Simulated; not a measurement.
Defect migration in wurtzite BeO: interstitial Cu, charge state +1. The step: several atoms move together, Cu the farthest; the atom moves 1.23 Å along (0.00, 0.45, 0.00) of the unit cell; the moving atom starts with neighbours Be at 1.96, 2 Be at 2.20, 2 Be at 2.25; O at 1.80, 2 O at 1.99, 2 O at 2.25 Å and ends with Be at 1.96, 2 Be at 2.20, 2 Be at 2.25; O at 1.80, 2 O at 1.99, 2 O at 2.25 Å. A PBE band (plane-wave PAW, the Γ point alone, 72 host sites, 122 SCF runs with any check of the saddle's order, static, no finite-size correction) gives a forward barrier of 0.39 eV. The check of the saddle point's order was inconclusive. The charge state is imposed; whether it is stable for some Fermi level was not computed. Sites that were not tried may lie lower.

Single points at the band's start and saddle point can refine it. Rough cost of one point, in units of the band's mean SCF on the same machine:

```json
[
 {"Level": "PBE, a 2×2×2 k-point mesh shifted by half a step along c", "Cost of one point": "about 7"},
 {"Level": "r2SCAN at 500 eV, the Γ point alone", "Cost of one point": "about 5"}
]
```

Question: Which of these move the barrier by more than 0.1 eV, and how far does each move it?

Answer: Not one does. PBE, a 2×2×2 k-point mesh shifted by half a step along c: +0.05 eV; r2SCAN at 500 eV, the Γ point alone: +0.02 eV. Each functional is compared with PBE at the same k-points.

The program is an electronic-structure code.
